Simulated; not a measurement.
The reference is TiO2 (space group C2/m, No. 12; a cell from a computed database, its experimental status unchecked).

```yaml
crystal:
  lattice:
    - [6.13453, -1.87774, 0.00000]
    - [6.13453, 1.87774, 0.00000]
    - [-1.93529, 0.00000, 6.33596]
  atoms:
    - { symbol: Ti, position: [0.80609, 0.80609, 0.71893] }
    - { symbol: Ti, position: [0.19391, 0.19391, 0.28107] }
    - { symbol: Ti, position: [0.10061, 0.10061, 0.71018] }
    - { symbol: Ti, position: [0.89939, 0.89939, 0.28982] }
    - { symbol: O, position: [0.05806, 0.05806, 0.36968] }
    - { symbol: O, position: [0.94194, 0.94194, 0.63032] }
    - { symbol: O, position: [0.63867, 0.63867, 0.70674] }
    - { symbol: O, position: [0.36133, 0.36133, 0.29326] }
    - { symbol: O, position: [0.13259, 0.13259, 0.00337] }
    - { symbol: O, position: [0.86741, 0.86741, 0.99663] }
    - { symbol: O, position: [0.73560, 0.73560, 0.34524] }
    - { symbol: O, position: [0.26440, 0.26440, 0.65476] }
```

Cartesian axes are those of the cell as printed.

All numbers come from Kohn–Sham DFT with the PBE functional, run with PAW and 420 eV plane waves, no spin-orbit coupling.

It is then changed as follows: uniaxial strain ε_zz = +5.61 %, all other strain components held at zero, atoms relaxed at fixed cell.

Predict the stress tensor and what it implies for the stiffness.

Stress of the strained cell less that of the base (GPa, compression positive):
```
  -6.56    0.00    0.00
   0.00   -4.89    0.00
   0.00    0.00   -8.29
```

Then −Δσ_ii/ε with ε = 0.0561 gives secant stiffness values (nonlinear terms included at this strain): C33 ≈ 148 GPa, C13 ≈ 117 GPa and C23 ≈ 87 GPa.

As a check, the harmonic strain energy −½ V₀ Δσ:ε is 18 meV/atom; the computed energy rise is 22 meV/atom.

No phonon test of stability was made. The final runs are not spin-polarised. This is not the structure that TiO2 has at room temperature and ambient pressure.
